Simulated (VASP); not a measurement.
**TiN: stress against strain**

TiN (rock salt, Fm-3m, 9.587 Å³/atom and stress up to 0.05 GPa in the relaxed cell, cube axes along x, y and z) under a strain ε along a cube axis (axis z), the other axes held. PBE in VASP (plane waves, PAW), 600 eV, 18×18×18 Γ-centred mesh, Methfessel-Paxton smearing 0.10 eV; ions are relaxed, or left where forces stay under 0.02 eV/Å, within the symmetry of each cell. Stress is positive for a compressed cell.

Here s stands for strain and y for stress zz.

```
strain (%)  stress zz (GPa)
----------  ---------------
-1.50                  9.57
-1.00                  6.17
-0.50                  2.97
0.00                  -0.05
0.50                  -2.88
1.00                  -5.50
1.50                  -7.94
3.00                      ?
```

Task: Fit y against s with a straight line, and predict the withheld value at s = 3.00.

Result: Means: s 0, y 0.334. About the means, the sum of products is -40.860 and the sum of squares of s is 7.0000; the slope is their ratio. Least squares gives y = 0.334 - 5.8371·s. Residuals (row less fit): 0.480, -0.001, -0.283, -0.384, -0.295, 0.003, 0.482; standard error 0.394 (degrees of freedom: 5). The slope gives the elastic constant C11 = about 580 GPa. At the withheld row, y = 0.334 - 5.8371 × 3.0 = -17.177 GPa. The calculation gives -14.46 GPa, 2.717 GPa above the prediction (11.3 % of the range of y in the table). The row lies outside the fitted rows, so this is an extrapolation. From the scatter of the fitted rows alone, a prediction at this place has a standard error of 0.614 GPa, so the miss is 4.4 times that.

A polynomial of degree 2 through the 12 other runs of the series gives -14.25 there, so most of the miss is curvature that the fit leaves out. In a metal these values are sensitive to mesh and smearing; energies are taken to zero smearing, stresses follow the free energy. The runs aren't spin-polarised. For TiN: the electron count is odd and the run is not spin-polarised, which forces a metal. Rows are the converged runs of the series near zero and its far end, less any whose ions stayed unrelaxed beside relaxed ones; series whose fitted rows scatter by over a few per cent of the range, as at a crossing or softening among them, aren't shown in this form. Most that stay on the fit to the last digits aren't either.
